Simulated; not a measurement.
Start from PbTiO$_{3}$ (space group P4mm, No. 99; a = 3.860 Å, c = 4.260 Å).

The change: a hydrostatic pressure of 60 GPa.

Levels (PAW): PBEsol (420 eV, no spin-orbit coupling); r2SCAN (500 eV, no SOC); HSE06 (420 eV, no SOC).

At the geometry relaxed with PBEsol, these levels gave the following band gaps, in shuffled order: (a) 2.16 eV, (b) 1.40 eV, (c) 1.05 eV.

Q: Match each gap to its level.

A: (a) HSE06; (b) r2SCAN; (c) PBEsol.

Single points use the geometry relaxed with PBEsol. HSE06 was sampled on its mesh, a few special points and the semilocal edge points, so its gap is an upper bound. With Pb present, leaving out spin-orbit coupling can change the band edges. Load acts through the strain it causes; cell and atoms are relaxed under it. No phonon test of stability was made. No other phases were tried under pressure. All final runs are without spin polarisation.
